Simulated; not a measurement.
Cells marked so need not be the phases stable at ambient conditions, and some may be hypothetical.

No gap correction and no spin-orbit coupling; mid-gap values are interpolated between computed energies.

A. In₇GeIrO₈ (F-43m, not sure to be the ambient phase, 17 atoms a cell, 16.1 Å³ an atom, -5 GPa at this level), along the normal of (001)
B. ZrSiO$_{4}$ (I4_1/amd, 12 atoms a cell, 10.9 Å³ an atom), along the normal of (001)
C. Tl3VSe4 (I-43m, not sure to be the ambient phase, 8 atoms a cell, 28.7 Å³ an atom), along the normal of (110)

Task: Rank these by mid-gap decay constant of the slowest evanescent state (highest first), as r2SCAN gives it.

Result: B (0.44 1/Å), C (0.24 1/Å), A (0.08 1/Å)
